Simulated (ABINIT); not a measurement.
## Short convergence ladders for a (001) slab of Tl (cut from a parent of space group no. 194; 2 atoms in the cell)

```
CELL_PARAMETERS angstrom
      3.44962     0.00000     0.00000
     -1.72481     2.98746     0.00000
      0.00000     0.00000    16.75169
ATOMIC_POSITIONS crystal
  Tl 0.66667 0.33333 0.58213
  Tl 0.33333 0.66667 0.41787
```

Base method: PBE, norm-conserving pseudopotentials (PseudoDojo nc-sr-05 PBE standard) (plane waves; ABINIT 10.0.3).

Base settings: pseudos = [Tl.upf]; ecut = 60 Ry; ixc = 11; occopt = 7; tsmear = 0.1 eV; ngkpt = 5 5 1; nshiftk = 1; shiftk = 0 0 0; potentials = PseudoDojo nc-sr-05 PBE standard; nband = 18.

The count of work is k-points × plane waves × bands × iterations; it is no time. Core times come from one kind of shared machine, to one figure; runs under 30 s give none.

**The vacuum**

The mesh stays at the base's, so the ladder's end is converged at best in this setting alone.

Only quantities that move along the ladder and can be compared are tabulated.

| vacuum between outermost atoms (Å) | free energy less the last step's (meV/atom) | largest difference of a force vector from the last step's (eV/Å) | count of work / last | core time / last (rough) |
|---|---|---|---|---|
| 3.0 | 114.69 | 0.094 | 0.029 | – |
| 5.0 | -55.34 | 0.064 | 0.052 | – |
| 7.0 | -16.12 | 0.025 | 0.065 | 0.08 |
| 14.0 | 0.00 | 0.000 | 0.31 | 0.2 |
| 30.0 | 0.00 | 0.000 | 1.0 | 1 |

All steps keep a single k-point across the slab. At small vacuum the slabs couple into a near-bulk metal, which that one point samples badly, so the size and sign of the first rows' energy differences are no measure of the true interaction between slabs.

Smallest vacuum between outermost atoms (Å) that holds the forces within 0.02 eV/Å of the last step, with all finer ones: 14.0, at 0.31 of the last step's count of work and about 0.2 of the last step's time; the step before is off by 0.025 eV/Å.

Smallest vacuum between outermost atoms (Å) that holds the free energy within 2 meV/atom of the last step, with all finer ones: 14.0, at 0.31 of the last step's count of work and about 0.2 of the last step's time; the step before is off by 16 meV/atom.

**The k-point mesh**

Only quantities that move along the ladder and can be compared are tabulated.

| ngkpt | free energy less the last step's (meV/atom) | largest difference of a force vector from the last step's (eV/Å) | count of work / last | core time / last (rough) |
|---|---|---|---|---|
| 2 2 1 | -316.78 | 0.639 | 0.033 | 0.06 |
| 4 4 1 | 49.02 | 0.080 | 0.14 | 0.1 |
| 5 5 1 | -65.23 | 0.155 | 0.20 | 0.1 |
| 7 7 1 | 45.86 | 0.004 | 0.27 | 0.2 |
| 15 15 1 | 0.00 | 0.000 | 1.0 | 1 |

Coarsest ngkpt that holds the forces within 0.02 eV/Å of the last step, with all finer ones: 7 7 1, at 0.27 of the last step's count of work and about 0.2 of the last step's time; the step before is off by 0.15 eV/Å. This rests on one pair of meshes: the force differences do not fall steadily and the free energy still moves by 46 meV/atom, so the close agreement may be chance and does not show that the forces are converged.

Coarsest ngkpt that holds the free energy within 5 meV/atom: not settled: the last two steps still differ by 46 meV/atom, over half the tolerance, so the ladder does not show it.

**The plane-wave cutoff**

The mesh stays at the base's, so the ladder's end is converged at best in this setting alone.

Only quantities that move along the ladder and can be compared are tabulated.

| ecut | free energy less the last step's (meV/atom) | largest difference of a force vector from the last step's (eV/Å) | count of work / last | core time / last (rough) |
|---|---|---|---|---|
| 30 Ry | 5621.22 | 0.037 | 0.093 | 0.08 |
| 42 Ry | 204.56 | 0.001 | 0.20 | 0.2 |
| 60 Ry | 0.71 | 0.000 | 0.33 | 0.2 |
| 72 Ry | 0.41 | 0.000 | 0.41 | 0.3 |
| 120 Ry | 0.00 | 0.000 | 1.0 | 1 |

Coarsest ecut that holds the forces within 0.005 eV/Å of the last step, with all finer ones: 42 Ry, at 0.20 of the last step's count of work and about 0.2 of the last step's time; the step before is off by 0.037 eV/Å.

Coarsest ecut that holds the free energy within 2 meV/atom of the last step, with all finer ones: 60 Ry, at 0.33 of the last step's count of work and about 0.2 of the last step's time; the step before is off by 200 meV/atom.

On the base run: the starting cell has typed, rounded lattice constants, without a prior relaxation at this level. The slab is cut from that crystal, and its faces are unrelaxed. Its lattice was rescaled by up to half a per cent. Without a gap this mesh is coarse (it stands for a supercell whose shortest in-plane vector is 17 Å).
